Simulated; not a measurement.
Pressure series in Co2P

Base system: Co2P (space group Pnma, No. 62; non-magnetic).

```yaml
crystal:
  lattice:
    - [5.41458, 0.00000, 0.00000]
    - [0.00000, 3.46991, 0.00000]
    - [0.00000, 0.00000, 6.52652]
  atoms:
    - { symbol: Co, position: [0.53240, 0.75000, 0.16993] }
    - { symbol: Co, position: [0.46760, 0.25000, 0.83007] }
    - { symbol: Co, position: [0.96760, 0.25000, 0.66993] }
    - { symbol: Co, position: [0.03240, 0.75000, 0.33007] }
    - { symbol: Co, position: [0.85454, 0.25000, 0.06491] }
    - { symbol: Co, position: [0.14546, 0.75000, 0.93509] }
    - { symbol: Co, position: [0.64546, 0.75000, 0.56491] }
    - { symbol: Co, position: [0.35454, 0.25000, 0.43509] }
    - { symbol: P, position: [0.25047, 0.25000, 0.12113] }
    - { symbol: P, position: [0.74953, 0.75000, 0.87887] }
    - { symbol: P, position: [0.24953, 0.75000, 0.62113] }
    - { symbol: P, position: [0.75047, 0.25000, 0.37887] }
```

Cell and atoms are relaxed at each pressure.

All numbers come from plane-wave PAW DFT at the PBEsol level (unnamed code 420 eV), scalar-relativistic without spin-orbit coupling.

```
pressure (GPa)  volume per atom (Å³/atom)
--------------  -------------------------
-2                                 10.301
-1                                 10.259
0                                  10.218
0.3                                10.206
0.7                                10.190
3                                  10.101
5                                       ?
7.5                                 9.938
10                                  9.853
```

**Question.** Fit the third-order Birch–Murnaghan form P(V) = (3B₀/2)[(V₀/V)^(7/3) − (V₀/V)^(5/3)]·[1 + (3/4)(B₀′ − 4)((V₀/V)^(2/3) − 1)] (squares taken in P) to the rows shown and predict the withheld row.

**Answer.** Least squares on the printed values gives V₀ = 10.218 Å³/atom, B₀ = 253 GPa, B₀′ = 4.5; this predicts 10.027 Å³/atom, and the run gives 10.027 Å³/atom, in agreement.

Load acts through the strain it causes; cell and atoms are relaxed under it. Stability against distortions was not tested. Competing high-pressure phases were not computed. Seeded moments were not kept for the base. All final runs are without spin polarisation.
